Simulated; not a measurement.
# SiC: response to strain

Base system: SiC in the wurtzite structure (space group P6_3mc, No. 186; a = 3.092 Å, c = 5.074 Å).

Strains are applied to the cell and any free atomic positions relax.

All numbers come from plane-wave PAW DFT at the PBE level (unnamed code 420 eV), no SOC.

Notes on the quantities. energy relative to the base: free energy F.

```json
[
 {"change": "base", "energy relative to the base": "0 meV/atom", "band gap": "2.31 eV", "shortest interatomic distance": "1.893 Å", "smallest direct gap": "3.94 eV"},
 {"change": "isotropic strain −3.00 %", "energy relative to the base": "+62 meV/atom", "band gap": "2.13 eV", "shortest interatomic distance": "1.837 Å", "smallest direct gap": "4.12 eV"},
 {"change": "isotropic strain −2.40 %", "energy relative to the base": "+39 meV/atom", "band gap": "2.17 eV", "shortest interatomic distance": "1.848 Å", "smallest direct gap": "4.09 eV"},
 {"change": "isotropic strain −1.80 %", "energy relative to the base": "+22 meV/atom", "band gap": "2.21 eV", "shortest interatomic distance": "1.859 Å", "smallest direct gap": "4.05 eV"},
 {"change": "isotropic strain −1.20 %", "energy relative to the base": "___", "band gap": "___", "shortest interatomic distance": "1.870 Å", "smallest direct gap": "___"},
 {"change": "isotropic strain −0.60 %", "energy relative to the base": "+2.3 meV/atom", "band gap": "2.28 eV", "shortest interatomic distance": "1.882 Å", "smallest direct gap": "3.98 eV"}
]
```

Task: Complete the table.

Result: 
- isotropic strain −1.20 %, energy relative to the base: +9.4 meV/atom
- isotropic strain −1.20 %, band gap: 2.24 eV
- isotropic strain −1.20 %, smallest direct gap: 4.02 eV

Stability against distortions was not tested.
